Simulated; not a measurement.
Worked calculations on one periodic cell of amorphous alumina (Al56O84): Al56O84, 140 atoms, volume 1548.9 Å³, made by a melt-quench on the CHGNet potential and relaxed with DFT. O atoms were pushed apart under 1.9 Å during the dynamics, to hinder bonds among them. It is a model cell: composition and starting density were chosen by hand, and all elements were melted together. Cycles of charging were run to anneal it. Computed with PBE, scalar-relativistic without spin-orbit coupling (plane waves to 420 eV, PAW). Sampling: a 2×2×2 Γ-centred mesh; Fermi-Dirac width 0.02 eV; no spin polarisation. Its volume was relaxed, its shape was free, and it stands at a mean pressure of 0.0 GPa with stress components up to 0.0 GPa; the relaxation ran on the zone centre alone. Its density went from a set 3.08 to 3.06 g/cm³. The cell is small and was quenched far faster than a real film, so it is one sample of the glass.

Total energies at the same level (extrapolated to zero smearing): the glass cell -77954.259 eV at 0.0 GPa; corundum, relaxed, -5569.6090 eV for 10 atoms.

**Question.** How much energy would crystallisation to that phase release at 0 K?

**Answer.** Per atom: -77954.259/140 − (-5569.6090/10) = -556.8161 − (-556.9609) = +0.1448 eV. A formula unit has 5 atoms, so this is 5 × 0.1448 = 0.724 eV, or 70 kJ/mol (1 eV = 96.485 kJ/mol). Read it as an upper bound for a slowly cooled glass; no measured value is set beside it.

**Question.** Count formal charges (Al +3, O -2). What does the count lead one to expect at the Fermi level, and what does the calculation give?

**Answer.** 56 × (+3) + 84 × (-2) = 0. The charges balance, so the anion-derived valence states can be full and a gap can open. On this mesh the highest filled and lowest empty level lie 3.33 eV apart, the PBE gap of this cell, with a localised state at one edge or both.

Four energies for a hole at PBE on the zone centre alone (charged cells in a uniform background, spin-polarised): neutral at the neutral geometry -77954.150 eV; charged at the neutral geometry -77959.128 eV; charged and relaxed -77959.336 eV; neutral at the charged geometry -77953.236 eV.

**Question.** Find the two relaxation energies and their sum, the reorganisation energy.

**Answer.** On charging: -77959.128 − (-77959.336) = 0.208 eV. On discharging: -77953.236 − (-77954.150) = 0.914 eV. The sum is 1.122 eV. The carrier's level spreads over 4 of the 140 atoms' worth, so it counts as localised, most on one O atom with neighbours Al 1.81 Å, Al 1.89 Å, Al 1.89 Å (neutral geometry). The values are uncorrected: the image energy of a point charge in this cell, 2.84 × 14.40 / (2 × 11.6) = 1.8 eV before screening, is screened by electrons alone at the fixed geometry and by ions too after relaxing, and the carrier can be spread before it relaxes, so each term can be off by up to that value times 1/ε∞, some tenths of an eV. PBE's self-interaction favours spread-out carriers, so a hybrid can localise more.
